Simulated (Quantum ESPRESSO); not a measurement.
A user runs Quantum ESPRESSO on Zr3ZnN (Cmcm, 10 atoms in the cell) and asks whether the run is sound. The aim is a self-consistent single point with DFT, LDA (PZ), plane waves, PSlibrary PAW (LDA) pseudopotentials.

Cell that was meant: a = 5.9823 Å, b = 5.9823 Å, c = 8.8891 Å, α = 90.00°, β = 90.00°, γ = 147.44°.

Part of the input:

```fortran
 ibrav = 0
 nat = 10
 ntyp = 3
 ecutwfc = 28
 ecutrho = 196
 occupations = 'smearing'
 smearing = 'fd'
 degauss = 0.0036749
```

The program printed (abridged):

```
     file Zr.pz-spn-kjpaw_psl.1.0.0.UPF: wavefunction(s)  4S 4P renormalized
   [... lines left out ...]
        k(    1) = (   0.0000000   0.0000000   0.0000000), wk =   0.0156250
        k(    2) = (   0.0000000   0.0000000  -0.3364954), wk =   0.0156250
        k(    3) = (   0.2229282   0.0651113   0.0000000), wk =   0.0625000
   [... 39 lines left out ...]

     Dense  grid:    53469 G-vectors     FFT dimensions: (  54,  54,  80)

     Smooth grid:    23131 G-vectors     FFT dimensions: (  40,  40,  60)

     Initial potential from superposition of free atoms

     starting charge     105.9839, renormalised to     106.0000
     Self-consistent Calculation

     iteration #  1     ecut=    28.00 Ry     beta= 0.70

---- Real-time Memory Report at c_bands before calling an iterative solver
           226 MiB given to the printing process from OS
           181 MiB allocation reported by mallinfo(arena+hblkhd)
------------------

     total energy              =   -2326.53140786 Ry
     estimated scf accuracy    <       1.55938372 Ry

     iteration #  2     ecut=    28.00 Ry     beta= 0.70

---- Real-time Memory Report at c_bands before calling an iterative solver
   [... lines left out ...]

---- Real-time Memory Report at c_bands before calling an iterative solver
           390 MiB given to the printing process from OS
           228 MiB allocation reported by mallinfo(arena+hblkhd)
------------------

     total energy              =   -2327.43110849 Ry
     estimated scf accuracy    <          1.6E-11 Ry

     iteration # 16     ecut=    28.00 Ry     beta= 0.70

---- Real-time Memory Report at c_bands before calling an iterative solver
           390 MiB given to the printing process from OS
           228 MiB allocation reported by mallinfo(arena+hblkhd)
------------------
     End of self-consistent calculation

     the Fermi energy is    13.9546 ev

!    total energy              =   -2327.43110849 Ry
     estimated scf accuracy    <          7.7E-13 Ry
     smearing contrib. (-TS)   =      -0.00446620 Ry
     internal energy E=F+TS    =   -2327.42664229 Ry

      -> PAW hartree energy AE =     611.89651772 Ry
      -> PAW hartree energy PS =    -608.42437320 Ry
      -> PAW xc energy AE      =   -1612.90983839 Ry
      -> PAW xc energy PS      =     200.63734455 Ry
      -> total E_H with PAW    =     184.30814019 Ry
      -> total E_XC with PAW   =   -1623.51412913 Ry

     convergence has been achieved in  16 iterations

     Forces acting on atoms (cartesian axes, Ry/au):

   [... lines left out ...]

     Total force =     0.033608     Total SCF correction =     0.000002

          total   stress  (Ry/bohr**3)                   (kbar)     P=     -518.51
  -0.00355784  -0.00000000   0.00000000         -523.38       -0.00        0.00
  -0.00000000  -0.00349782   0.00000000           -0.00     -514.55        0.00
   0.00000000   0.00000000  -0.00351868            0.00        0.00     -517.62

   JOB DONE.
```

Is anything amiss in this input, and did it matter?

The run is not sound. The fault is an energy in the wrong unit. A bare number is read in the key's own unit, and eV, Ry (13.6 eV) and Ha (27.2 eV) lie far apart, so the setting ends up far from the one that was meant. To fix it, convert the value to the unit that the key expects. The run converged in 16 iterations without an error; against the sound input the free energy goes up by 839 meV/atom, the pressure goes from -8.22 to -51.85 GPa and the largest force goes from 0.291 to 0.403 eV/Å.

An input that runs soundly differs in these lines (not the only fix; some lines may just follow from the change or write a value another way):
```diff
- ecutwfc = 28
- ecutrho = 196
+ ecutwfc = 55
+ ecutrho = 385
```

With that input, the run converged in 16 iterations: free energy E − TS -31674.7074 eV; Fermi level (on the code's own zero) 13.92 eV; pressure -8.22 GPa; largest force (vector length) 0.291 eV/Å (DFT, LDA (PZ), plane waves, PSlibrary PAW (LDA) pseudopotentials).

On the sound input: the starting cell comes from a database of computed structures (which also holds hypothetical and non-ambient phases and stackings), without a prior relaxation at this level. With a pressure of about -8 GPa the cell is away from its equilibrium volume at this level. Without a gap this mesh is coarse (it stands for a supercell whose shortest vector is 18 Å).
